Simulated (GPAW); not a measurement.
A self-consistent single point of AlAs (F-43m, 2 atoms in the cell) with GPAW

Method of the run: PBEsol, GPAW PAW datasets PBEsol (made by gpaw-setup) (plane waves; GPAW).

The input file:

```python
from ase import Atoms
from ase.units import GPa
from gpaw import GPAW

atoms = Atoms(['Al', 'As'],
              cell=[[0.000000, 2.844150, 2.844150],
                    [2.844150, 0.000000, 2.844150],
                    [2.844150, 2.844150, 0.000000]],
              scaled_positions=[[0.000000, 0.000000, 0.000000],
                                [0.250000, 0.250000, 0.250000]],
              pbc=True)

calc = GPAW(mode={'name': 'pw', 'ecut': 550},
            xc='PBEsol',
            kpts={'size': (8, 8, 8), 'gamma': True},
            occupations={'name': 'fermi-dirac', 'width': 0.05},
            nbands=-6,
            convergence={'density': 1e-05, 'energy': 1e-05, 'bands': -4},
            symmetry={'symmorphic': False, 'tolerance': 0.0005},
            maxiter=100)

atoms.calc = calc

energy = atoms.get_potential_energy()
print('Energy (eV):', round(energy, 6))
forces = atoms.get_forces()
print('Forces (eV/Ang):')
print(forces.round(5))
stress = atoms.get_stress()
print('Stress (GPa, Voigt):', (stress / GPa).round(4))
```

The program printed (abridged):

```
Input parameters:
  convergence: {bands: -4,
                density: 1e-05,
                energy: 1e-05}
  kpts: {gamma: True,
         size: (8, 8, 8)}
  maxiter: 100
  mode: {ecut: 550,
         name: pw}
  nbands: -6
  occupations: {name: fermi-dirac,
                width: 0.05}
  symmetry: {symmorphic: False,
             tolerance: 0.0005}
  xc: PBEsol

species:
  Al:
    name: Aluminium
    Z: 13.0
    valence: 3
    core: 10
    charge: 0.0
    file: Al.PBEsol.gz

    # Using partial waves for Al as LCAO basis

  As:
    name: Arsenic
    Z: 33.0
    valence: 5
    core: 28
    charge: 0.0
    file: As.PBEsol.gz

    # Using partial waves for As as LCAO basis

Reference energy: -68049.570806  # eV

Spin-paired calculation

Convergence criteria:
 Maximum [total energy] change in last 3 cyles: 1e-05 eV / valence electron
 Maximum integral of absolute [dens]ity change: 1e-05 electrons / valence electron
 Maximum integral of absolute [eigenst]ate change: 4e-08 eV^2 / valence electron
 Maximum number of scf [iter]ations: 100

Symmetries present (total): 24
Symmetries with fractional translations: 0
512 k-points: 8 x 8 x 8 Monkhorst-Pack grid + [1/16,1/16,1/16]
29 k-points in the irreducible part of the Brillouin zone
       k-points in crystal coordinates                weights
   0:     0.00000000    0.00000000    0.00000000          1/512
   1:     0.12500000    0.12500000    0.00000000          6/512
   2:     0.12500000    0.12500000    0.12500000          8/512
   [... 7 lines left out ...]
          ...
  28:     0.50000000    0.50000000    0.50000000          4/512

Wave functions: Plane wave expansion
  Cutoff energy: 550.000 eV
  Number of coefficients (min, max): 1339, 1365
  Pulay-stress correction: 0.000000 eV/Ang^3 (de/decut=0.000000)

Occupation numbers: Fermi-Dirac:
  width: 0.0500  # eV

Eigensolver

Densities:
  Coarse grid: 24*24*24 grid
  Fine grid: 48*48*48 grid
  Total Charge: 0.000000

Density mixing:
  Method: separate
  Backend: pulay
  Linear mixing parameter: 0.05
  old densities: 5
  Damping of long wavelength oscillations: 50

Hamiltonian:
  XC and Coulomb potentials evaluated on a 48*48*48 grid
  External potential:
    NoExternalPotential

XC parameters: PBEsol with 2 nearest neighbor stencil

Number of atoms: 2
Number of atomic orbitals: 8
Number of bands in calculation: 10
Number of valence electrons: 8
Bands to converge: 6

Density initialized from atomic densities
  8 bands from LCAO basis set
  2 bands from random numbers

Atomic positions and initial magnetic moments

Positions:
   0 Al     0.000000    0.000000    0.000000    ( 0.0000,  0.0000,  0.0000)
   1 As     1.422075    1.422075    1.422075    ( 0.0000,  0.0000,  0.0000)

Unit cell:
           periodic     x           y           z      points  spacing
  1. axis:    yes    0.000000    2.844150    2.844150    24     0.1368
  2. axis:    yes    2.844150    0.000000    2.844150    24     0.1368
  3. axis:    yes    2.844150    2.844150    0.000000    24     0.1368

  Lengths:   4.022236   4.022236   4.022236
  Angles:   60.000000  60.000000  60.000000

Effective grid spacing dv^(1/3) = 0.1493

     iter     time        total  log10-change:
                         energy   eigst   dens
iter:   1 --:--:--   -10.201579   +0.38
iter:   2 --:--:--   -10.176877   -1.31  -0.82
iter:   3 --:--:--   -10.053853   -1.80  -0.85
iter:   4 --:--:--   -10.051881   -3.39  -1.30
iter:   5 --:--:--   -10.050276   -2.73  -1.35
iter:   6 --:--:--   -10.047610   -3.67  -1.83
iter:   7 --:--:--   -10.047467   -4.80  -2.24
iter:   8 --:--:--   -10.047241   -4.70  -2.42
iter:   9 --:--:--   -10.047243   -6.03  -3.36
iter:  10 --:--:--   -10.047243c  -7.40c -3.46
iter:  11 --:--:--   -10.047243c  -6.91  -3.49
iter:  12 --:--:--   -10.047243c  -8.23c -4.28
iter:  13 --:--:--   -10.047243c  -9.31c -4.85
iter:  14 --:--:--   -10.047243c -10.55c -5.03c

Converged after 14 iterations.

Dipole moment: (-3.269361, -3.269361, -3.269361) |e|*Ang

Energy contributions relative to reference atoms: (reference = -68049.570806)

Kinetic:        +17.550421
Potential:      -15.773333
External:        +0.000000
XC:             -11.807505
Entropy (-ST):   -0.000000
Local:           -0.016827
SIC:             +0.000000
--------------------------
Free energy:    -10.047243
Extrapolated:   -10.047243

Showing only first 2 kpts
 Kpt  Band  Eigenvalues  Occupancy
  0     2      4.08832    2.00000
  0     3      4.08832    2.00000
  0     4      5.95055    0.00000
  0     5      8.32976    0.00000

  1     2      3.59330    2.00000
  1     3      3.59330    2.00000
  1     4      7.39835    0.00000
  1     5      7.67144    0.00000

Fermi level: 4.76852

Gap: 1.344 eV
Transition (v -> c):
  (s=0, k=0, n=3, [0.00, 0.00, 0.00]) -> (s=0, k=24, n=4, [0.50, 0.50, 0.00])
Direct/indirect transitions are different
Direct gap: 1.862 eV
Transition at: (s=0, k=0, n=3, [0.00, 0.00, 0.00])
Energy (eV): -10.047243

Forces in eV/Ang:
  0 Al   -0.00000   -0.00000   -0.00000
  1 As    0.00000   -0.00000    0.00000

Stress tensor:
     0.001371     0.000000    -0.000000
     0.000000     0.001371     0.000000
    -0.000000     0.000000     0.001371
Stress (GPa, Voigt): [ 0.2196  0.2196  0.2196  0.     -0.      0.    ]
```

The run converged in 14 iterations. GPAW prints stress with tension positive.

The starting cell has typed, rounded lattice constants, without a prior relaxation at this level. Its lattice was rescaled by up to half a per cent.
